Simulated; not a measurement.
Starting structure for a constructed model of the (111)A surface of zinc-blende InP, In-terminated, 2x2 In adatom at T4 (bottom of the slab: 3 H on 4 bottom sites).

```
CELL_PARAMETERS angstrom
      8.42871     0.00000     0.00000
     -4.21436     7.29948     0.00000
      0.00000     0.00000    30.50000
ATOMIC_POSITIONS crystal
  P  0.00000 0.00000 0.31192
  P  0.50000 0.00000 0.31192
  P  0.00000 0.50000 0.31192
  P  0.50000 0.50000 0.31192
  In 0.33333 0.16667 0.34012
  In 0.83333 0.16667 0.34012
  In 0.33333 0.66667 0.34012
  In 0.83333 0.66667 0.34012
  P  0.33333 0.16667 0.42474
  P  0.83333 0.16667 0.42474
  P  0.33333 0.66667 0.42474
  P  0.83333 0.66667 0.42474
  In 0.16667 0.33333 0.45294
  In 0.66667 0.33333 0.45294
  In 0.16667 0.83333 0.45294
  In 0.66667 0.83333 0.45294
  P  0.16667 0.33333 0.53756
  P  0.66667 0.33333 0.53756
  P  0.16667 0.83333 0.53756
  P  0.66667 0.83333 0.53756
  In 0.00000 0.00000 0.56576
  In 0.50000 0.00000 0.56576
  In 0.00000 0.50000 0.56576
  In 0.50000 0.50000 0.56576
  P  0.00000 0.00000 0.65038
  P  0.50000 0.00000 0.65038
  P  0.00000 0.50000 0.65038
  P  0.50000 0.50000 0.65038
  In 0.33333 0.16667 0.67858
  In 0.83333 0.16667 0.67858
  In 0.33333 0.66667 0.67858
  In 0.83333 0.66667 0.67858
  H  0.00000 0.00000 0.26470
  H  0.50000 0.00000 0.26470
  H  0.00000 0.50000 0.26470
  In 0.50000 0.00000 0.73530
```

Method: PBE (plane waves to 420 eV, PAW).

Set-up: 36 atoms, 14.4 Å thick at the start with caps and adatoms; mesh 3x3x1; 0.025 eV smearing; dipole correction on; 8 atoms held, the rest relaxed; symmetry of the start imposed; no spin (no spin-polarised run to compare, though such a face may carry moments), no spin-orbit, no U. Held atoms (counted from 1): 9, 10, 11, 12, 13, 14, 15, 16.

**Question.** Which atoms move most when this structure relaxes, how far, and what energy is gained?

**Answer.** the energy falls by 1.45 eV. In PBE it is, or lies within 0.01 eV a 1x1 cell of, the lowest of the 3 structures of its composition computed so far; subsurface sites and larger cells were not tried. Moves over a fifth of the largest (Å, atoms counted from 1):

```tsv
atom	Δx	Δy	Δz
In32	0.00	0.00	-0.51
P4	0.00	0.00	-0.35
In36	0.00	0.00	0.29
P26	0.00	0.00	-0.23
In29	0.11	-0.07	0.18
In30	-0.12	-0.07	0.17
In31	0.00	0.13	0.18
H34	0.03	0.01	0.19
In5	0.00	0.19	0.00
In7	0.16	-0.10	0.00
In8	-0.17	-0.10	0.00
H33	-0.03	0.02	0.19
H35	0.00	-0.03	0.19
P1	0.03	-0.02	0.17
P2	-0.03	-0.02	0.18
P3	0.00	0.03	0.17
In22	0.00	0.00	-0.16
P25	0.00	0.08	0.10
P27	0.07	-0.04	0.10
P28	-0.08	-0.04	0.10
```

Path of the relaxation:

```tsv
step	E − E_final (eV)
1	1.446
2	0.470
3	0.142
4	0.007
5	0.001
6	0.000
```
